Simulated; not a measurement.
Si (diamond structure), cut as sphere centred on an atom, 59 Si atoms under an ending of 60 H atoms, 1.32 nm across

Method: PBE (plane waves to 420 eV, PAW).

k-points: zone centre alone; occupations: Fermi-Dirac, 0.020 eV; spin polarisation not allowed. Spin-orbit coupling is left out.

 The relaxation kept the symmetry of its start, so a lower minimum of less symmetry isn't excluded.

Levels round the gap, from the highest filled one. The participation number counts the atoms that a level spreads over, the last column its weight on the outer atoms and the ending.

| level | E (eV) | participation number | weight |
|---|---|---|---|
| filled, level 141 | (withheld) | 65 | 0.65 |
| filled, level 142 | -0.31 | 65 | 0.65 |
| filled, level 143 | -0.20 | 66 | 0.72 |
| filled, level 144 | -0.20 | 66 | 0.72 |
| filled, level 145 | -0.20 | 66 | 0.72 |
| filled, level 146 | 0.00 | 44 | 0.47 |
| filled, level 147 | 0.00 | 44 | 0.47 |
| filled, level 148 | 0.00 | 44 | 0.47 |
| empty, level 149 | (withheld) | 59 | 0.56 |
| empty, level 150 | 2.99 | 59 | 0.56 |
| empty, level 151 | 2.99 | 59 | 0.56 |
| empty, level 152 | 3.12 | 44 | 0.52 |
| empty, level 153 | 3.19 | 50 | 0.55 |
| empty, level 154 | 3.19 | 50 | 0.55 |
| empty, level 155 | 3.38 | 69 | 0.64 |
| empty, level 156 | (withheld) | 74 | 0.67 |

Complete the blanks.


- empty, level 149, E (eV): 2.99
- empty, level 156, E (eV): 3.47
- filled, level 141, E (eV): -0.31
